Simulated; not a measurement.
KI: response to strain

The reference is KI in the rock salt structure (space group Fm-3m, No. 225; a = 7.006 Å). Axes: x, y, z lie along the cube axes.

Strains are applied to the cell and any free atomic positions relax; under biaxial strain the out-of-plane vector relaxes too.

Computed with PBEsol, PAW, 420 eV (no spin-orbit coupling).

```csv
"biaxial strain, plane normal [001], relaxed out of plane (%)",out-of-plane strain (%)
-3,0.71
-2.5,0.60
-2,0.49
-1.5,0.37
-1,0.26
-0.5,?
0,0.00
```

Problem. Fit ε⊥ = −νε + γε² (strains in %) to the rows shown and predict the withheld row.

Solution. Least squares on the printed values gives ν = 0.26 (the biaxial Poisson response) and γ = -0.009 (largest residual 0.01 %); this predicts 0.13 %, and the run gives 0.14 %, in agreement.

No phonon test of stability was made.
